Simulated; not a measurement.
A run: WSi2 with a change (Si → Pb); PBE (PAW, scalar-relativistic without spin-orbit coupling), earlier PAW set.

Input:

Input:
```yaml
crystal:
  lattice:
    - [-1.8426509395, 1.8426509395, 5.0292010912]
    - [1.8426509395, -1.8426509395, 5.0292010912]
    - [1.8426509395, 1.8426509395, -5.0292010912]
  atoms:
    - { symbol: W, position: [0, 0, 0] }
    - { symbol: Pb, position: [0.3471479162, 0.3471479162, 0] }
    - { symbol: Pb, position: [0.6528520838, 0.6528520838, 0] }
basis: { ecutwfc: 420, ecutrho_ratio: 4, xc_grid: 2, fft_grid_basis: typed }
kpoints: { mp_grid: { grid: [18, 18, 18] } }
hamiltonian:
  xc: pbe
  dispersion: none
  pseudopotentials: { paw: { folder: ./paw }, kind: paw }
scf: { occupations: { method: fermi_dirac, width: 0.05 }, convergence: { dr2_threshold: 0.0000000003 } }
output: { forces: true, stress: true }
checkpoint: { write: state.ck, write_every: 1000 }
```

Output (explanatory and most iteration lines left out):

```
Pseudopotential: W, paw, valence charge 14
Pseudopotential: Pb, paw, valence charge 14
Crystal: 3 atoms, lattice volume = 68.304 Å³
Basis set: ecut = 420 eV, 1325 PW (Γ), exchange–correlation on 80×80×80 points (8 copies of the dense FFT grid, shifted against one another)
Bands: 25, of which v1, the nominal top of the filled ones, is band 21 counted from 1 (20 counted from 0)
Symmetry: 16 space group operations
Space group: I4/mmm (ITA 139), of the structure as read, at distance tolerance 4.1e-5 Å
k-points: 480 of 5832
Functional: x = pbe(κ = 0.804, μ = 0.2195149727645171), c = pbe(β = 0.06672455060314922)
SCF iter   1: F=—  HF=-34200.753628 eV  |F-HF|=—  |Δ(HF+E_count)|=         —  Δρ=2.51e-2  dr2=6.15e-1  ethr=3.10e-3  ⟨swp⟩=6.4  Hψ=54086  notcnv=0
SCF iter   2: F=—  HF=-34200.646012 eV  |F-HF|=—  |Δ(HF+E_count)|=   1.08e-1  Δρ=1.62e-2  dr2=2.31e-1  ethr=1.46e-3  ⟨swp⟩=2.0  Hψ=17536  notcnv=0
SCF 1 converged in 10 iterations: F = -34200.594435 eV  dr2 = 4.84e-11
SCF converged after 10 iterations
Free energy (F): -34200.594435 eV
Internal energy: -34200.577675 eV  (E = F + TS)
E sigma→0 (E₀):  -34200.586055 eV
Entropy (-TS):   -0.016760 eV (-5.587 meV/atom)
Fermi energy:    15.321848 eV
--- Forces (eV/Å), atoms counted from 1 ---
  atom   1  W      0.00000000     0.00000000    -0.00000000
  atom   2  Pb     0.00000000    -0.00000000    -0.00011535
  atom   3  Pb     0.00000000    -0.00000000     0.00011535
--- Stress (GPa, compression-positive) ---
        0.000995       0.000000       0.000000
        0.000000       0.000995       0.000000
        0.000000       0.000000      -0.006364
  P = ⅓ Tr σ = -0.0015 GPa (-0.015 kbar)
```

No phonon test of stability was made. All final runs are without spin polarisation. The cell was made from WSi2 by this change: Si → Pb, and its lattice and atoms were then relaxed with the symmetry kept, before the run above; the result is a hypothetical phase, not in the database extracts checked.
